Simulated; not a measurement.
Amorphous cells of 8 compositions: the gap between the highest filled and lowest empty level at the zone centre, by PBE and by a single point of r2SCAN on the same geometry (PBE, scalar-relativistic without spin-orbit coupling (plane waves to 420 eV, PAW); r2SCAN at 500 eV). The networks come from melt-quench runs on the CHGNet potential at compositions and starting densities chosen by hand, with anions pushed apart in the CHGNet dynamics, and DFT then relaxed them. The cells are small and were quenched far faster than real films, so single cells scatter. Defect or tail levels can set these gaps. The runs are spin-unpolarised, so moments on defects were not tested. The rows are the first to finish with both values.

| cell | PBE gap x (eV) | r2SCAN gap y (eV) |
|---|---|---|
| A (Si30N40, 2.74 g/cm3) | 0.71 | 0.92 |
| B (Si30C12N24, 2.83 g/cm3) | 0.81 | 0.90 |
| C (Si45O18N48, 2.61 g/cm3) | 1.26 | 1.61 |
| D (Si48N60, 2.93 g/cm3) | 1.81 | withheld |
| E (Al30O33N8, 2.86 g/cm3) | 2.25 | 2.74 |
| F (Hf10Si10O31N6, 5.54 g/cm3) | 3.20 | 3.58 |
| G (Si27O24N20, 2.71 g/cm3) | 3.32 | 3.80 |
| H (Si24O36N8, 2.53 g/cm3) | 4.21 | 4.79 |

Q: Fit a straight line through the 7 full rows and predict the withheld value for D (Si48N60, 2.93 g/cm3).

A: Means: x = 2.251, y = 2.620. Slope = Σ(Δx Δy) / Σ(Δx²) = 12.52 / 11.31 = 1.11; the r.m.s. residual is 0.081. Prediction: 2.620 + 1.11 × (1.81 − 2.251) = 2.13. The run gave 2.05, 0.08 below the line.
